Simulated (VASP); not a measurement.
GaN: band gap against strain

GaN (wurtzite, P6_3mc, 11.756 Å³/atom and stress up to 0.19 GPa in the relaxed cell, c along z) under an equal strain ε along x and y, with z held. PBE in VASP (plane waves, PAW), 600 eV, 12×12×6 Γ-centred mesh, Gaussian smearing 0.05 eV; ions are relaxed, or left where forces stay under 0.02 eV/Å, within the symmetry of each cell. Gaps are the smallest on the run's k-mesh, which can miss an edge that lies off it, without spin-orbit coupling; in all rows the valence edge lies at Γ and the conduction edge at Γ.

Here s stands for strain and Eg for gap.

| strain (%) | gap (eV) |
|---|---|
| 0.00 | 1.720 |
| 0.50 | 1.669 |
| 1.00 | 1.593 |
| 1.50 | 1.515 |
| 3.00 | ? |

Taking a straight line for Eg over the 4 complete rows: Means: s 0.75000, Eg 1.6242. About the means, the sum of products is -0.17275 and the sum of squares of s is 1.2500; the slope is their ratio. Least squares gives Eg = 1.7279 - 0.13820·s. Residuals (row less fit): -0.0079, 0.0102, 0.0033, -0.0056; standard error 0.0102 (degrees of freedom: 2). Over these rows the gap moves by -13.8 ± 0.9 eV per unit strain.

Problem. What does the fit predict for Eg at s = 3.00, and how far is the calculated value from it?

Solution. Eg = 1.7279 - 0.13820 × 3.0 = 1.3133 eV. The calculation gives 1.284 eV, 0.0293 eV below the prediction (6.7 % of the range of Eg in the table). The row lies outside the fitted rows, so this is an extrapolation. From the scatter of the fitted rows alone, a prediction at this place has a standard error of 0.0235 eV, so the miss is 1.2 times that.

A polynomial of degree 2 through the 6 other runs of the series gives 1.269 there, so a smooth further term doesn't account for the miss. From 0.50 % on the gap falls almost evenly, and faster than over the first step from zero strain. The bend thus lies inside the fitted rows and makes the fitted slope too shallow; probably another valence band at Γ becomes the highest there. Rows are the converged runs of the series near zero and its far end.
